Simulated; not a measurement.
Electronic density of states of amorphous B$_{50}$C$_{10}$H$_{20}$, density 2.00 g/cm³, on a 2×2×2 Γ-centred mesh with a Gaussian width of 0.1 eV; energies count from the Fermi level, whose place inside the gap is arbitrary. Cell and mesh are small, so fine structure isn't converged. These are PBE-D3(BJ), scalar-relativistic without spin-orbit coupling (plane waves to 420 eV, PAW) values and carry that method's errors. Sampling: a 2×2×2 Γ-centred mesh; Fermi-Dirac width 0.05 eV; no spin polarisation. At PBE the levels at the filled edge of the gap are localised (band-tail or defect states).

The cell was made by melting and quenching with the CHGNet potential and then relaxed with DFT. The hot cell started wider than the set density and was brought back towards it in steps. It is the lowest in DFT energy of 2 quenches. It is a model cell: composition and starting density were chosen by hand, and all elements were melted together. The geometry includes D3(BJ) dispersion. A short ab initio anneal came between quench and relaxation. Its density started from a set value of 1.93 and ended at 2.00 g/cm³. The simulated quench (nominally 150 K/ps over its main leg) is rapid and tends to freeze in more defects than a deposited or slowly cooled glass has. A cell of this size samples the disorder only roughly. The volume was free in the relaxation, at fixed shape. Stress components on the final sampling reach 3.2 GPa. On a 2×2×2 Γ-centred mesh force components of up to 0.15 eV/Å stay, since the relaxation ran on one k-point at (1/4, 1/4, 1/4).

```csv
E - EF (eV),states/(eV atom)
-12.00,0.04
-11.90,0.01
-11.80,0.00
-11.70,0.02
-11.60,0.06
-11.50,0.08
-11.40,0.08
-11.30,0.11
-11.20,0.12
-11.10,0.13
-11.00,0.13
-10.90,0.12
-10.80,0.11
-10.70,0.12
-10.60,0.11
-10.50,0.14
-10.40,0.14
-10.30,0.13
-10.20,0.12
-10.10,0.12
-10.00,0.11
-9.90,0.11
-9.80,0.11
-9.70,0.13
-9.60,0.15
-9.50,0.17
-9.40,0.16
-9.30,0.15
-9.20,0.18
-9.10,0.19
-9.00,0.16
-8.90,0.13
-8.80,0.10
-8.70,0.13
-8.60,0.15
-8.50,0.14
-8.40,0.16
-8.30,0.18
-8.20,0.19
-8.10,0.19
-8.00,0.20
-7.90,0.20
-7.80,0.20
-7.70,0.18
-7.60,0.19
-7.50,0.19
-7.40,0.17
-7.30,0.14
-7.20,0.16
-7.10,0.17
-7.00,0.18
-6.90,0.16
-6.80,0.18
-6.70,0.21
-6.60,0.23
-6.50,0.25
-6.40,0.24
-6.30,0.21
-6.20,0.23
-6.10,0.22
-6.00,0.20
-5.90,0.22
-5.80,0.27
-5.70,0.24
-5.60,0.21
-5.50,0.25
-5.40,0.25
-5.30,0.28
-5.20,0.28
-5.10,0.30
-5.00,0.30
-4.90,0.25
-4.80,0.27
-4.70,0.31
-4.60,0.29
-4.50,0.27
-4.40,0.30
-4.30,0.28
-4.20,0.26
-4.10,0.27
-4.00,0.27
-3.90,0.26
-3.80,0.28
-3.70,0.31
-3.60,0.29
-3.50,0.28
-3.40,0.28
-3.30,0.29
-3.20,0.28
-3.10,0.27
-3.00,0.27
-2.90,0.27
-2.80,0.26
-2.70,0.27
-2.60,0.26
-2.50,0.21
-2.40,0.24
-2.30,0.24
-2.20,0.25
-2.10,0.23
-2.00,0.22
-1.90,0.18
-1.80,0.21
-1.70,0.19
-1.60,0.14
-1.50,0.14
-1.40,0.13
-1.30,0.10
-1.20,0.16
-1.10,0.19
-1.00,0.16
-0.90,0.14
-0.80,0.11
-0.70,0.07
-0.60,0.08
-0.50,0.11
-0.40,0.12
-0.30,0.10
-0.20,0.05
-0.10,0.01
0.00,0.00
0.10,0.02
0.20,0.04
0.30,0.08
0.40,0.10
0.50,0.07
0.60,0.06
0.70,0.07
0.80,0.09
0.90,0.11
1.00,0.09
1.10,0.07
1.20,0.09
1.30,0.12
1.40,0.11
1.50,0.08
1.60,0.10
1.70,0.13
1.80,0.11
1.90,0.07
2.00,0.05
2.10,0.06
2.20,0.10
2.30,0.13
2.40,0.14
2.50,0.14
2.60,0.15
2.70,0.15
2.80,0.13
2.90,0.13
3.00,0.17
3.10,0.14
3.20,0.10
3.30,0.14
3.40,0.15
3.50,0.17
3.60,0.14
3.70,0.14
3.80,0.17
3.90,0.18
4.00,0.21
4.10,0.21
```

The level gap on this mesh is 0.35 eV; the broadening fills part of it in the curve.
